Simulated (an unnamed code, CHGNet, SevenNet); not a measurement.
Chalcopyrite LiInTe2: properties by level of theory

```json
[
 {"level (code)": "CHGNet 0.3.0", "equilibrium lattice constant a (Å)": "6.444", "c axis length (Å)": "13.036"},
 {"level (code)": "SevenNet-l3i5", "equilibrium lattice constant a (Å)": "6.527", "c axis length (Å)": "12.801"},
 {"level (code)": "rVV10 (unnamed code)", "equilibrium lattice constant a (Å)": "6.476", "c axis length (Å)": "12.857"},
 {"level (code)": "r²SCAN (unnamed code)", "equilibrium lattice constant a (Å)": "6.493", "c axis length (Å)": "12.668"}
]
```

The unnamed code's density-functional and Hartree–Fock values are scalar-relativistic unless marked +SOC, with PAW data made under PBE.

Static lattice: no zero-point or thermal effects.

The unnamed code is a first-principles code.
